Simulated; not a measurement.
Input:

End structure of the (010) surface of orthorhombic SrSnO3 in its 1x1 cell (cut with top plane 2 O, bottom plane 2 O + 2 Sr), relaxed from an ideal cut (the real face may reconstruct), with unlike faces, outermost plane spacing 0.32 Å in the ideal cut:

```yaml
crystal:
  lattice:
    - [5.77578, 0.00000, 0.00000]
    - [0.00000, 5.81027, 0.00000]
    - [0.00000, 0.00000, 31.00000]
  atoms:
    - { symbol: O, position: [0.05977, 0.47590, 0.26355] }
    - { symbol: O, position: [0.44023, 0.97590, 0.26355] }
    - { symbol: Sr, position: [0.48185, 0.54103, 0.26920] }
    - { symbol: Sr, position: [0.01815, 0.04103, 0.26920] }
    - { symbol: O, position: [0.70197, 0.29685, 0.32037] }
    - { symbol: O, position: [0.79803, 0.79685, 0.32037] }
    - { symbol: Sn, position: [0.99814, 0.50120, 0.32885] }
    - { symbol: Sn, position: [0.50186, 0.00120, 0.32885] }
    - { symbol: O, position: [0.20364, 0.20373, 0.33911] }
    - { symbol: O, position: [0.29636, 0.70373, 0.33911] }
    - { symbol: O, position: [0.57225, 0.01818, 0.39539] }
    - { symbol: O, position: [0.92775, 0.51818, 0.39539] }
    - { symbol: Sr, position: [0.00581, 0.96430, 0.39610] }
    - { symbol: Sr, position: [0.49419, 0.46430, 0.39610] }
    - { symbol: O, position: [0.21287, 0.21230, 0.45121] }
    - { symbol: O, position: [0.28713, 0.71230, 0.45121] }
    - { symbol: Sn, position: [0.00033, 0.49829, 0.46141] }
    - { symbol: Sn, position: [0.49967, 0.99829, 0.46141] }
    - { symbol: O, position: [0.71301, 0.28463, 0.47185] }
    - { symbol: O, position: [0.78699, 0.78463, 0.47185] }
    - { symbol: O, position: [0.07527, 0.47965, 0.52740] }
    - { symbol: O, position: [0.42473, 0.97965, 0.52740] }
    - { symbol: Sr, position: [0.50791, 0.53139, 0.52765] }
    - { symbol: Sr, position: [0.99209, 0.03139, 0.52765] }
    - { symbol: O, position: [0.71418, 0.28379, 0.58295] }
    - { symbol: O, position: [0.78582, 0.78379, 0.58295] }
    - { symbol: Sn, position: [0.00063, 0.49922, 0.59322] }
    - { symbol: Sn, position: [0.49937, 0.99922, 0.59322] }
    - { symbol: O, position: [0.21401, 0.21379, 0.60438] }
    - { symbol: O, position: [0.28599, 0.71379, 0.60438] }
    - { symbol: O, position: [0.57207, 0.01439, 0.65914] }
    - { symbol: O, position: [0.92793, 0.51439, 0.65914] }
    - { symbol: Sr, position: [0.01032, 0.96907, 0.66150] }
    - { symbol: Sr, position: [0.48968, 0.46907, 0.66150] }
    - { symbol: O, position: [0.22495, 0.22514, 0.71666] }
    - { symbol: O, position: [0.27505, 0.72514, 0.71666] }
    - { symbol: Sn, position: [0.98900, 0.49459, 0.72426] }
    - { symbol: Sn, position: [0.51100, 0.99459, 0.72426] }
    - { symbol: O, position: [0.70145, 0.29257, 0.73389] }
    - { symbol: O, position: [0.79855, 0.79257, 0.73389] }
```

Model: 40-atom slab, O24Sn8Sr8, 14.6 Å thick at the start, 5x5x1 mesh, Fermi-Dirac 0.025 eV, dipole correction, all atoms relaxed; symmetry of the start imposed; no spin, no spin-orbit, no U.

Question: What is the computed surface energy (mean of two unlike faces) (unnamed code with PBE)?

Answer: 1.06 J/m²
